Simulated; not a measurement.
Start from Pt in the fcc (Cu type) structure (space group Fm-3m, No. 225; relaxed with 0.1 eV smearing).

```xyz
1
Lattice="0.0000 1.9859 1.9859 1.9859 0.0000 1.9859 1.9859 1.9859 0.0000" Properties=species:S:1:pos:R:3 pbc="T T T"
Pt     0.0000     0.0000     0.0000
```

Cartesian axes are those of the cell as printed.

Level of theory: PBE (PAW, no spin-orbit coupling), earlier PAW set.

For the base:

```
Quantity                           Result
-----------------------------  ----------
Band gap                             zero
Shortest interatomic distance  5.307 bohr
```

One thing is altered: tensile biaxial strain of 1.78 % in the plane normal to [001], as in epitaxy on a mismatched substrate; the out-of-plane cell vector and the atoms relax.

Question: What does the calculation give for the band gap, in-plane stress, shortest interatomic distance and out-of-plane strain after the change?

Answer: The band gap stays zero; the mean in-plane stress (compression positive) is -3.2 GPa; the shortest interatomic distance decreases by 0.019 bohr to 5.288 bohr; the out-of-plane strain comes out as -2.55 %.

Whether these cells are dynamically stable was not tested. All final runs are without spin polarisation.
